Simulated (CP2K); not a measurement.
Input and output of a self-consistent single point for a (110) slab of Na (cut from a parent of space group no. 229; 2 atoms in the cell) (CP2K).

Level of theory: PBE, GPW, DZVP-MOLOPT-SR-GTH basis, GTH-PBE potentials (GTH_POTENTIALS) (CP2K).

The change in words: vacuum of 10 angstrom (first run: 14 Å); SURFACE_DIPOLE_CORRECTION: default → T. Reference geometry:
```
Na
1.0
    3.70771     0.00000     0.00000
   -4.94362     3.49567     0.00000
    0.00000     0.00000    17.02728
Na
2
Direct
  0.00000   0.50000   0.41110
  0.00000   0.00000   0.58889
```

Reference input (self-consistent single point, DFT PBE, GPW, DZVP-MOLOPT-SR-GTH basis, GTH-PBE potentials (GTH_POTENTIALS)): CUTOFF = 950 Ry; REL_CUTOFF = 40 Ry; SMEAR/METHOD = FERMI_DIRAC; ELECTRONIC_TEMPERATURE = 1160.45 K; KPOINTS/SCHEME = MONKHORST-PACK 7 7 1; XC_FUNCTIONAL = PBE; Na/BASIS_SET = DZVP-MOLOPT-SR-GTH; Na/POTENTIAL = GTH-PBE-q9; METHOD = GPW; EPS_DEFAULT = 1e-11; NGRIDS = 5; SCF_GUESS = ATOMIC. This run's input differs from it in these lines:

```diff
@@ -11,2 +11,4 @@
     POTENTIAL_FILE_NAME GTH_POTENTIALS
+    SURFACE_DIPOLE_CORRECTION T
+    SURF_DIP_DIR Z
     &QS
@@ -64,3 +66,3 @@
       B -4.94361900 3.49566700 0.00000000
-      C 0.00000000 0.00000000 17.02728100
+      C 0.00000000 0.00000000 13.02728000
       PERIODIC XYZ
@@ -69,4 +71,4 @@
       SCALED
-      Na       1.00000000     0.50000000     0.41110500
-      Na       0.00000000     0.00000000     0.58889500
+      Na       0.00000000     0.50000000     0.38381000
+      Na       0.00000000     0.00000000     0.61619000
     &END COORD
```

Log, with long lists cut:

```
 SCF WAVEFUNCTION OPTIMIZATION

  Step     Update method      Time    Convergence         Total energy    Change
     1 NoMix/Diag. 0.20E+00      -     2.01546976       -95.6336757875 -9.56E+01
     2 Broy./Diag. 0.20E+00      -     0.00622426       -95.2540835903  3.80E-01

 *******************************************************************************
 *   ___                                                                       *
 *  /   \                                                                      *
 * [ABORT]                                                                     *
   [... lines left out ...]
 * / \                                                    surface_dipole.F:207 *
 *******************************************************************************

 ===== Routine Calling Stack =====

            9 calc_dipsurf_potential
            8 qs_ks_build_kohn_sham_matrix
            7 rebuild_ks_matrix
            6 qs_ks_update_qs_env
            5 scf_env_do_scf_inner_loop
            4 scf_env_do_scf
            3 qs_energies
            2 qs_forces
            1 CP2K
Abort(1) on node 0 (rank 0 in comm 0): application called MPI_Abort(MPI_COMM_WORLD, 1) - process 0
```

The program stopped at about iteration 2 with the message "Dipole correction needs more vacuum space above the surface". 

The starting cell has typed, rounded lattice constants, without a prior relaxation at this level. The slab is cut from that crystal, and its faces are unrelaxed. Its lattice was rescaled by up to half a per cent. Values carry the incompleteness of an atom-centred basis.
